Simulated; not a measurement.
Results of PBEsol (plane waves, PAW) for CaF2 (Pnma, No. 62, 12 atoms in the cell; start mp-10464; a measured phase of this formula has another space group).

Numerical settings: plane-wave cutoff 520 eV, 6×10×6 k mesh (along the axes of the cell as run), Fermi–Dirac smearing 0.01 eV, scalar-relativistic PAW data made under PBE.

Cell (relaxed with PBEsol):

```xyz
12
Lattice="5.9036 0.0000 0.0000 0.0000 3.5640 0.0000 0.0000 0.0000 6.9519" Properties=species:S:1:pos:R:3 pbc="T T T"
Ca     1.4788     0.8910     6.1981
Ca     4.4248     2.6730     0.7538
Ca     1.4730     2.6730     2.7221
Ca     4.4306     0.8910     4.2298
F      2.8431     0.8910     1.1317
F      3.0605     2.6730     5.8202
F      0.1087     2.6730     4.6077
F      5.7949     0.8910     2.3442
F      3.7905     2.6730     2.9501
F      2.1131     0.8910     4.0018
F      5.0649     0.8910     6.4260
F      0.8387     2.6730     0.5259
```

Question: What does this level give for the band gap?

Answer: 
- band gap = 7.71 eV (direct)

It cost very roughly 80 core-seconds of CPU time.

A start named mp-… is a Materials Project structure, which need not be a measured phase.
